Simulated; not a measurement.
A series of runs on a (001) slab of KNbO3 (cut from a parent of space group no. 221; 10 atoms in the cell)

```
CELL_PARAMETERS angstrom
      3.99977     0.00000     0.00000
      0.00000     3.99977     0.00000
      0.00000     0.00000    18.04380
ATOMIC_POSITIONS crystal
  K  0.00000 0.00000 0.44417
  K  0.00000 0.00000 0.66748
  Nb 0.50000 0.50000 0.33252
  Nb 0.50000 0.50000 0.55583
  O  0.00000 0.50000 0.33252
  O  0.50000 0.00000 0.33252
  O  0.50000 0.50000 0.44417
  O  0.00000 0.50000 0.55583
  O  0.50000 0.00000 0.55583
  O  0.50000 0.50000 0.66748
```

Base run A: the program with revPBE, PAW files made with PBE, self-consistent single point.

Its settings: basis.ecutwfc = 420 eV; kpoints.mp_grid.grid = 4 4 1; hamiltonian.xc = revpbe; hamiltonian.pseudopotentials = {kind: paw} (the program's default PAW files); scf.occupations.method = gaussian; scf.occupations.width = 0.1 eV.

The starting cell comes from a database of computed structures (which also holds hypothetical and non-ambient phases and stackings), without a prior relaxation at this level. The slab is cut from that crystal, and its faces are unrelaxed. Its lattice was rescaled in the plane by a random factor within 2.5 % of one. Spin polarisation is off. The two faces of this cut differ, and no dipole correction was used. In the base run, forces exceed 1 eV/Å. Without a gap this mesh is coarse (it stands for a supercell whose shortest in-plane vector is 16 Å).

ΔF is the free energy per atom less that of run A. 

```tsv
run	scf.mixing.algorithm, scf.mixing.beta	ΔF (meV/atom)	largest force (eV/Å)	iterations
A	default (the program chose MSR1), default	0.00	5.682	23
B	broyden, 0.02	0.00	5.682	70
C	broyden, 0.05	0.00	5.682	53
D	broyden, 0.1	0.00	5.682	36
E	broyden, 0.2	0.00	5.682	23
F	broyden, 0.3	0.00	5.682	19
G	broyden, 0.5	0.00	5.682	21
H	broyden, 0.7	0.00	5.682	20
I	broyden, 0.9	0.00	5.682	19
J	broyden, 1	0.00	5.682	29
```

Runs B, C, D, E, F, G, H, I, J gave the same state as A (within 1 meV/atom). The fewest iterations to that state were 19 (F, I); the most were 70.

Keys are those of the program.
